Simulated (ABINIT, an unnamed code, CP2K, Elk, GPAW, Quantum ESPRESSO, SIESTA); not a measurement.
## Code comparison for Au3Br (P6_3/mmc, 8 atoms in the cell)

Self-consistent single point, at a second geometry (lattice scaled by 0.98). First geometry:

```xyz
8
Lattice="6.7642 0.0000 0.0000 -3.3821 5.8580 0.0000 0.0000 0.0000 4.4834" Properties=species:S:1:pos:R:3 pbc="T T T"
Au     1.4756     0.8519     3.3626
Au     1.9065     5.0061     1.1209
Au     0.0000     1.7039     1.1209
Au     3.3821     4.1541     3.3626
Au     5.2887     0.8519     3.3626
Au    -1.9065     5.0061     1.1209
Br     3.3821     1.9527     1.1209
Br     0.0000     3.9053     3.3626
```

Shared settings, as the unnamed code writes them: kpoints.mp_grid.grid = 3 3 4; scf.occupations.method = fermi_dirac; scf.occupations.width = 0.1 eV. Potentials and cutoffs stand in the table.

```csv
code,model,ΔF from the first geometry (meV/atom),pressure (GPa),largest force (eV/Å),cutoff
GPAW,"PBEsol, GPAW PAW datasets PBEsol (made by gpaw-setup)",-20.0,0.23,0.414,600 eV
unnamed code,"PBEsol, PAW files made with PBE",-31.3,-1.36,0.228,default
ABINIT,"PBEsol, PAW (JTH v2.0 PBE PAW, files made for PBE)",-29.1,-1.01,0.282,52 Ry
Elk,"PBEsol, all-electron FP-LAPW, Elk's shipped species files, default APW+lo basis",–,–,–,default
CP2K,"PBEsol, GPW, TZVP-MOLOPT-SR-GTH basis, GTH-PBE potentials (GTH_POTENTIALS)",-6.6,2.11,0.628,grid 500 Ry
SIESTA,"GGA PBEsol, numerical atomic orbitals DZP, PseudoDojo PBEsol standard norm-conserving potentials (rewritten from UPF to PSML)",-30.6,-0.94,0.464,grid 400 Ry
Quantum ESPRESSO,"PBEsol, GBRV 1.5 ultrasoft (PBESOL) pseudopotentials",-32.1,-1.46,0.224,40 Ry
```

A dash marks a value that a program does not give, or that is left out as unsure.

No clean gap comes from GPAW, the unnamed code, ABINIT, Elk, CP2K, SIESTA and Quantum ESPRESSO: levels at the Fermi energy touch, overlap or are partly filled at this smearing.

On the unnamed code's run: spin-orbit coupling is off.

The spread over the programs that give each value: pressure within 3.57 GPa; largest force within 0.404 eV/Å.

CP2K and SIESTA use small atom-centred bases, whose incompleteness enters pressures, forces and empty levels differently from a plane-wave cutoff. Elk treats all electrons, but the usual bases taken here (sphere radii, linearisation, local orbitals, empty states) were not tested for convergence, so the values are no reference for the others. The unnamed code's pressure is given at a fixed set of plane waves, as the other plane-wave codes print theirs; with its correction for the finite basis it is -1.33 GPa. In the pressure, GPAW (by 1.42) and CP2K (by 3.30) lie more than 1 GPa from the median of the plane-wave programs. In the force vectors, GPAW (by 0.159), CP2K (by 0.373) and SIESTA (by 0.209) lie more than 0.08 eV/Å from the median of the plane-wave programs.

The shared mesh is coarse (it stands for a supercell whose shortest vector is 18 Å), so the values are not converged in it.

The starting cell comes from a database of computed structures (which also holds hypothetical and non-ambient phases and stackings), without a prior relaxation at this level. For this run, on top of that: lattice scaled by 0.98.

Left out of this page: FLEUR (with a known weakness of the program).

Keys are those of the unnamed code.
